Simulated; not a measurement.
Troubleshooting the program: a failed run on Ag₂SnHgSe₄ (I-4, 8 atoms in the cell). The aim is a self-consistent single point with DFT, PBE, plane waves, default PAW files.

Input as run:

Input:
```yaml
crystal:
  lattice:
    - [-3.032897, 3.032897, 6.075295]
    - [3.032897, -3.032897, 6.075295]
    - [3.032897, 3.032897, -6.075295]
  atoms:
    - { symbol: Ag, position: [0.000000, 0.000000, 0.000000] }
    - { symbol: Ag, position: [0.750000, 0.250000, 0.500000] }
    - { symbol: Hg, position: [0.250000, 0.750000, 0.500000] }
    - { symbol: Sn, position: [0.500000, 0.500000, 0.000000] }
    - { symbol: Se, position: [0.629000, 0.628000, 0.513000] }
    - { symbol: Se, position: [0.115000, 0.116000, 0.487000] }
    - { symbol: Se, position: [0.372000, 0.885000, 0.001000] }
    - { symbol: Se, position: [0.884000, 0.371000, 0.999000] }
basis:
  ecutwfc: 50
kpoints:
  mp_grid: { grid: [5, 5, 5], shift: [0.5, 0.5, 0.5] }
hamiltonian:
  xc: pbe
  pseudopotentials: { kind: paw }
scf:
  occupations: { method: fermi_dirac, width: 0.05 }
output:
  forces: true
  eigenvalues: true
  stress: true
```

The program printed (abridged):

```
SCF iter   1: F=—  HF=-53160.680111 eV  |F-HF|=—  |Δ(HF+E_count)|=         —  Δρ=1.78e0  dr2=6.05e3  ethr=1.77e-3  ⟨swp⟩=1.0  Hψ=3768  notcnv=0
all-band conjugate gradients solve this SCF's bands
preconditioner: auto → LDOS
SCF iter   2: F=—  HF=-47754.489923 eV  |F-HF|=—  |Δ(HF+E_count)|=    5.41e3  Δρ=1.64e-1  dr2=1.06e2  ethr=1.77e-3  ⟨swp⟩=7.3  Hψ=8755  notcnv=0  defer=76
   [... lines left out ...]
SCF iter   9: F=—  HF=-47691.519725 eV  |F-HF|=—  |Δ(HF+E_count)|=   8.21e-7  Δρ=2.19e-5  dr2=1.43e-6  ethr=3.37e-9  ⟨swp⟩=1.0  Hψ=1622  notcnv=0  defer=104
SCF iter  10: F=—  HF=-47691.519725 eV  |F-HF|=—  |Δ(HF+E_count)|=   3.16e-7  Δρ=9.80e-6  dr2=2.51e-7  ethr=1.05e-9  ⟨swp⟩=1.0  Hψ=1619  notcnv=0  defer=104
SCF iter  11: F=-47691.519725 eV  HF=-47691.519725 eV  |F-HF|=2.97e-9  |Δ(HF+E_count)|=   6.47e-8  Δρ=1.54e-6  dr2=5.78e-9  ethr=7.35e-11  ⟨swp⟩=14.5  Hψ=7310  notcnv=0
Error: refused after 11 iterations: one_centre_occupation = 2.30e0 (threshold 2.00e0); read on the Sn atom at site 3 (counted from 0), in its partial waves of l = 1. The loop had accepted its state. The figure is how many electrons the atom's PAW partial-wave expansion lays in one spin orbital inside its sphere. Of a state that the partial waves describe, at an atom whose sphere does not reach far into another's, it is at most what a level can hold: about one, and more with the corrected tetrahedra; the threshold leaves room over one. Most likely the run has filled a ghost state, a level that the dataset's projectors bind and the atom lacks (a dataset that is sound under one [...]
```

**Question.** What is wrong, and how is it fixed?

**Answer.** The fault is this: a cutoff meant in Ry typed as a bare number, read as eV. A bare number is read in the key's own unit, and eV, Ry (13.6 eV) and Ha (27.2 eV) lie far apart, so the setting ends up far from the one that was meant. To fix it, give a sufficient cutoff in eV, the unit that the key expects. The 420 eV below is a cutoff that runs soundly here, not 50 Ry converted. The run ended without a result after 11 iterations.

An input that runs soundly differs in these lines (not the only fix; some lines may just follow from the change or write a value another way):
```diff
-  ecutwfc: 50
+  ecutwfc: 420.0
```

With that input, the run converged in 8 iterations: free energy E − TS (on the zero of these files) -56896.8001 eV; gap on the k-point mesh 0.32 eV; pressure 1.76 GPa; largest force (vector length) 0.899 eV/Å (DFT, PBE, plane waves, default PAW files).

On the sound input: the starting cell was generated: these elements placed on a structure prototype, without a prior relaxation; it need not be a known phase or ordering of this composition. Spin-orbit coupling is off. The program's pressure includes its estimate of the finite-basis (Pulay) stress. The shifted mesh does not hold Γ, so a gap read on it misses any band edge there.
